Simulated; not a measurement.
**Element substitutions in LiBr**

The parent structure is LiBr in the wurtzite structure (space group P6_3mc, No. 186; a model cell, its experimental status unchecked).

LiBr is taken in the hexagonal space group P6₃mc (No. 186), the wurtzite structure, Pearson symbol hP4. Cell: a = b = 4.136 Å, c = 6.615 Å, α = β = 90.00°, γ = 120.00°. Li on 2b is coordinated by 4 Br at 2.514–2.521 Å (tetrahedral). Br on 2b has 4 Li at 2.514–2.521 Å (tetrahedral). (Neighbours: up to the widest gap in distance over summed covalent radii, below 1.35, at either atom; cation-cation and far metal-metal contacts left out.)

Each row replaces one element on all its sites; cell and atoms are relaxed.

All numbers come from Kohn–Sham DFT with the PBEsol functional, run with PAW and 420 eV plane waves, no spin-orbit coupling.

```tsv
variant	electron mass	band gap	density
base	0.39 mₑ (at Γ)	4.82 eV	2.94 g/cm³
Br → F	0.83 mₑ (at Γ)	7.60 eV	2.16 g/cm³
Li → Cs	0.46 mₑ (at Γ)	4.18 eV	3.07 g/cm³
Li → H	0.36 mₑ along c, 0.49 mₑ across (at Γ)	4.22 eV	2.74 g/cm³
```

Masses are band curvatures over ±0.01 Å⁻¹ around the edge. Stability against distortions was not tested. As relaxed here, CsBr and HBr are hypothetical phases, not in the database extracts checked. For LiF in this form, whether it has been made was not checked. CsBr (to P6_3/mmc) changed shape or symmetry markedly on relaxing and may have left the parent's structure type. HBr kept the space group but relaxed into separate H–Br molecules (each H has a single near Br, at 1.44 Å), so its row describes a molecular crystal and not a tetrahedral wurtzite. This is not the structure that LiF has at room temperature and ambient pressure. This is not the structure that LiBr has at room temperature and ambient pressure.
